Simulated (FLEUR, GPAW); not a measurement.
A FLEUR input for a self-consistent single point of Hf₂HC (R-3m, 4 atoms in the cell) (DFT, PBEsol, all-electron FLAPW (FLEUR), scalar-relativistic valence):

Input of the input generator:

```
Hf2HC FLAPW
&input film=f /
3.1098184841 1.7954550390 9.7857822384
-3.1098184841 1.7954550390 9.7857822384
0.0000000000 -3.5909085777 9.7857825137
1.0
1.0 1.0 1.0

4
72 0.7554470000 0.7554470000 0.7554470000
72 0.2445530000 0.2445530000 0.2445530000
1 0.0000000000 0.0000000000 0.0000000000
6 0.5000000000 0.5000000000 0.5000000000

&comp jspins=1 /
&exco xctyp='PBEs' /
&kpt div1=11 div2=11 div3=11 /
&end /
```

```xml
<?xml version="1.0" encoding="UTF-8" standalone="no"?>
<fleurInput fleurInputVersion="0.39">
   <comment>
      Hf2HC FLAPW                                                                                         
   </comment>
   <calculationSetup>
      <cutoffs Kmax="4.3" Gmax="12.9" GmaxXC="12.9" numbands="0"/>
      <scfLoop itmax="80" minDistance="0.00001" maxIterBroyd="25" imix="Anderson" alpha="0.05" precondParam="0.0" spinf="2.0"/>
      <coreElectrons ctail="T" frcor="F" kcrel="0" coretail_lmax="0"/>
      <xcFunctional name="PBEs" relativisticCorrections="F"/>
      <magnetism jspins="1"/>
      <soc l_soc="F" theta="0.0" phi="0.0" spav="F"/>
      <expertModes spex="0" secvar="F"/>
      <geometryOptimization l_f="T" forcealpha="1.0" forcemix="BFGS" epsdisp="0.00001" epsforce="0.00001"/>
      <ldaU l_linMix="F" mixParam="0.05" spinf="1.0"/>
   </calculationSetup>
   <cell>
      <bzIntegration valenceElectrons="57.0" mode="gauss" fermiSmearingEnergy="0.00367493">
         <kPointListSelection listName="default-1"/>
         <!-- k-points included here -->
         <xi:include xmlns:xi="http://www.w3.org/2001/XInclude" href="kpts.xml"> </xi:include>
      </bzIntegration>
      <!-- symmetry operations included here -->
      <xi:include xmlns:xi="http://www.w3.org/2001/XInclude" href="sym.xml"> </xi:include>
      <bulkLattice scale="1.0">
         <bravaisMatrix>
            <row-1>    3.1098184840999998     1.7954550389999999     9.7857822383999995</row-1>
            <row-2>   -3.1098184840999998     1.7954550389999999     9.7857822383999995</row-2>
            <row-3>    0.0000000000000000    -3.5909085777000000     9.7857825136999992</row-3>
         </bravaisMatrix>
      </bulkLattice>
   </cell>
   <atomSpecies>
      <species name="Hafnium (Hf)" element="Hf" atomicNumber="72">
         <mtSphere radius="2.49" gridPoints="877" logIncrement="0.015"/>
         <atomicCutoffs lmax="10" lnonsphr="8"/>
         <electronConfig flipSpins="F">
            <coreConfig>(1s1/2) (2s1/2) (2p1/2) (2p3/2) (3s1/2) (3p1/2) (3p3/2) (4s1/2) (3d3/2) (3d5/2) (4p1/2) (4p3/2) (4d3/2) (4d5/2)</coreConfig>
            <valenceConfig>(5s1/2) (5p1/2) (5p3/2) (6s1/2) (4f5/2) (4f7/2) (5d3/2) (5d5/2)</valenceConfig>
            <stateOccupation state="(5d3/2)" spinUp="0.4" spinDown="0.4"/>
            <stateOccupation state="(5d5/2)" spinUp="0.6" spinDown="0.6"/>
         </electronConfig>
         <energyParameters s="6" p="6" d="5" f="5"/>
         <lo type="SCLO" l="0" n="5" eDeriv="0"/>
         <lo type="SCLO" l="1" n="5" eDeriv="0"/>
         <lo type="SCLO" l="3" n="4" eDeriv="0"/>
      </species>
      <species name="Hydrogen (H)" element="H" atomicNumber="1">
         <mtSphere radius="1.56" gridPoints="553" logIncrement="0.016"/>
         <atomicCutoffs lmax="6" lnonsphr="4"/>
         <electronConfig flipSpins="F">
            <coreConfig></coreConfig>
            <valenceConfig>(1s1/2)</valenceConfig>
            <stateOccupation state="(1s1/2)" spinUp="0.5" spinDown="0.5"/>
         </electronConfig>
         <energyParameters s="1" p="2" d="3" f="4"/>
      </species>
      <species name="Carbon (C)" element="C" atomicNumber="6">
         <mtSphere radius="1.41" gridPoints="497" logIncrement="0.021"/>
         <atomicCutoffs lmax="6" lnonsphr="4"/>
         <electronConfig flipSpins="F">
            <coreConfig>(1s1/2)</coreConfig>
            <valenceConfig>(2s1/2) (2p1/2) (2p3/2)</valenceConfig>
            <stateOccupation state="(2p1/2)" spinUp="0.3333333333333" spinDown="0.3333333333333"/>
            <stateOccupation state="(2p3/2)" spinUp="0.6666666666667" spinDown="0.6666666666667"/>
         </electronConfig>
         <energyParameters s="2" p="2" d="3" f="4"/>
      </species>
   </atomSpecies>
   <atomGroups>
      <atomGroup species="Hafnium (Hf)">
         <relPos label="                   1">-.2445530000 -.2445530000 -.2445530000</relPos>
         <relPos label="                   2">.2445530000 .2445530000 .2445530000</relPos>
         <force calculate="T" relaxXYZ="TTT"/>
      </atomGroup>
      <atomGroup species="Hydrogen (H)">
         <relPos label="                   3">.0000000000 .0000000000 .0000000000</relPos>
         <force calculate="T" relaxXYZ="TTT"/>
      </atomGroup>
      <atomGroup species="Carbon (C)">
         <relPos label="                   4">1.000/2.000 1.000/2.000 1.000/2.000</relPos>
         <force calculate="T" relaxXYZ="TTT"/>
      </atomGroup>
   </atomGroups>
   <output dos="F" band="F" slice="F">
      <checks vchk="F" cdinf="F"/>
      <bandDOS minEnergy="-.5*Htr" maxEnergy="0.5*Htr" sigma="0.015" storeEVData="T"/>
      <vacuumDOS vacdos="F" integ="F" star="F" nstars="0" locx1="0.0" locy1="0.0" locx2="0.0" locy2="0.0" nstm="0" tworkf="0.0"/>
      <unfoldingBand unfoldBand="F" supercellX="1" supercellY="1" supercellZ="1"/>
      <plotting iplot="0" polar="F">
         <plot TwoD="T" vec1="  1.0  0.0  0.0" vec2="  0.0  1.0  0.0" vec3="  0.0  0.0  1.0" zero="  0.0  0.0  0.0" file="plot"/>
      </plotting>
      <chargeDensitySlicing numkpt="0" minEigenval="0.0" maxEigenval="0.0" nnne="0" pallst="F"/>
      <specialOutput eonly="F"/>
      <magneticCircularDichroism mcd="F" energyLo="-10.0" energyUp="0.0"/>
   </output>
  <!-- We include the file relax.xml here to enable relaxations (see documentation) -->
  <xi:include xmlns:xi="http://www.w3.org/2001/XInclude" href="relax.xml"> <xi:fallback/> </xi:include>
</fleurInput>
```

Question: Write the same calculation as an input for GPAW.

Answer: One input that does it (others would too):

```python
from ase import Atoms
from ase.units import GPa
from gpaw import GPAW

atoms = Atoms(['Hf', 'Hf', 'H', 'C'],
              cell=[[1.645645, 0.950114, 5.178413],
                    [-1.645645, 0.950114, 5.178413],
                    [0.000000, -1.900227, 5.178413]],
              scaled_positions=[[0.755447, 0.755447, 0.755447],
                                [0.244553, 0.244553, 0.244553],
                                [0.000000, 0.000000, 0.000000],
                                [0.500000, 0.500000, 0.500000]],
              pbc=True)

calc = GPAW(mode={'name': 'pw', 'ecut': 900},
            xc='PBEsol',
            kpts=(11, 11, 11),
            occupations={'name': 'methfessel-paxton', 'width': 0.1, 'order': 0},
            nbands=-12,
            convergence={'density': 1e-05, 'energy': 1e-05},
            symmetry={'symmorphic': False, 'tolerance': 0.0005},
            maxiter=150,
            txt='-')

atoms.calc = calc

energy = atoms.get_potential_energy()
print('Energy (eV):', round(energy, 6))
forces = atoms.get_forces()
print('Forces (eV/Ang):')
print(forces.round(5))
stress = atoms.get_stress()
print('Stress (GPa, Voigt):', (stress / GPa).round(4))
```

Basis settings and potentials, where a program has them, do not carry over. This input uses DFT PBEsol, plane waves, GPAW PAW datasets PBEsol (made by gpaw-setup).

The starting cell comes from a database of computed structures (which also holds hypothetical and non-ambient phases and stackings), without a prior relaxation at this level.
